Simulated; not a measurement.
Consider this model of amorphous gallium oxide (Ga$_{28}$O$_{42}$).

```xyz
70
Lattice="9.6858 0.0000 0.0000 0.0000 9.6858 0.0000 0.0000 0.0000 9.6858" Properties=species:S:1:pos:R:3 pbc="T T T"
Ga     0.2321     2.1670     6.5661
Ga     5.9069     4.5917     9.6456
Ga     8.3052     1.8556     0.0584
Ga     2.0841     2.0669     0.0705
Ga     7.9995     4.2230     2.2446
Ga     3.3020     9.4035     2.7992
Ga     8.1926     4.4374     7.5895
Ga     3.4338     6.9042     0.8013
Ga     6.6533     7.4762     6.5247
Ga     1.5500     4.6508     8.8475
Ga     4.6547     4.5244     2.6124
Ga     9.3128     9.0344     4.8157
Ga     3.8930     5.7423     7.2598
Ga     6.8451     0.2575     2.5567
Ga     7.5549     7.0343     3.4397
Ga     4.7891     2.0189     4.4262
Ga     8.6051     9.1528     7.8951
Ga     6.5268     4.6161     5.1006
Ga     0.9516     9.1521     1.0118
Ga     4.5161     7.3308     4.4013
Ga     2.6276     0.0257     6.1008
Ga     2.2852     4.0047     4.4797
Ga     6.4728     8.1652     0.1797
Ga     3.6525     2.8940     7.3252
Ga     3.7685     9.6343     8.9854
Ga     0.8544     6.4175     2.7375
Ga     8.8457     6.4765     0.0305
Ga     0.1506     1.6879     3.1819
O      9.2214     8.3000     9.5142
O      4.3563     5.3236     0.9927
O      8.5873     8.1775     6.3149
O      3.2155     8.7785     4.6379
O      3.6501     3.1609     3.4070
O      0.9569     2.7325     4.4787
O      4.6837     7.1355     6.3915
O      8.2970     0.5965     3.7753
O      8.7875     2.6175     1.9386
O      2.5127     9.1258     7.7930
O      0.7819     0.4646     5.8223
O      0.4564     1.1407     0.3294
O      9.5998     5.4421     8.3827
O      3.7547     1.5718     5.9539
O      6.2557     2.8494     5.0382
O      2.1358     5.6309     3.6853
O      1.1910     0.1125     2.8765
O      7.5437     3.5573     9.1297
O      4.8802     4.2860     8.0508
O      2.6969     6.1114     8.6395
O      7.0138     5.5874     6.6315
O      4.0227     7.6858     2.5363
O      6.7698     8.6287     8.0469
O      9.3614     7.5387     3.6886
O      9.1642     5.6300     1.6571
O      3.1115     4.3728     6.1575
O      7.7738     5.2125     3.8094
O      1.6300     2.8796     7.8288
O      8.8361     3.5603     6.1796
O      1.6074     7.3502     1.2660
O      5.0863     5.5092     4.1346
O      3.8538     1.8202     8.8955
O      8.6842     1.2900     7.8745
O      2.8186     0.2573     0.9657
O      7.0236     0.6087     0.7138
O      6.9677     6.2753     9.5658
O      4.6207     8.1172     9.5889
O      6.4112     7.8870     4.6580
O      6.9737     8.0921     2.0234
O      6.2347     3.8689     1.7480
O      1.8523     3.7529     0.7240
O      5.0723     0.6705     3.1581
```

These are PBE, scalar-relativistic without spin-orbit coupling (plane waves to 420 eV, PAW) values and carry that method's errors.

The cell was made by melting and quenching with the CHGNet potential and then relaxed with DFT. O atoms were pushed apart under 1.9 Å during the dynamics, to hinder bonds among them. The hot cell started wider than the set density and was brought back towards it in steps. It is the lowest in DFT energy of 2 quenches. It is a model cell: composition and starting density were chosen by hand, and all elements were melted together. No dispersion term was used. Its density started from a set value of 4.70 and ended at 4.80 g/cm³. The simulated quench (nominally 350 K/ps over its main leg) is rapid and tends to freeze in more defects than a deposited or slowly cooled glass has. Values belong to this one cell and scatter from quench to quench. The volume was free in the relaxation, at fixed shape. Stress components on the final sampling reach 2.2 GPa.

Neighbours within Ga-Ga 2.68 Å, Ga-O 2.38 Å, O-O 1.58 Å count as bonded. Two cations that share two anions don't count as bonded, nor two that share one unless they lie closer than Ga-Ga 2.61 Å.

**Question.** Give the coordination numbers, mean bond lengths and angles.

**Answer.** 
- Mean coordination of Ga by anions: 4.39 (17 with 4, 11 with 5)
- Mean coordination of O: 2.93 (5 with 2, 35 with 3, 2 with 4)
- Mean Ga-O bond: 1.925 Å (spread 0.089 Å, 123 counted)
- Bond angle at Ga: mean 107.7°, spread 20.5°
- Bond angle at O: mean 115.9°, spread 13.4°

**Question.** List the pairs of like atoms that count as bonded by the rules above.

**Answer.** There are none by these rules.
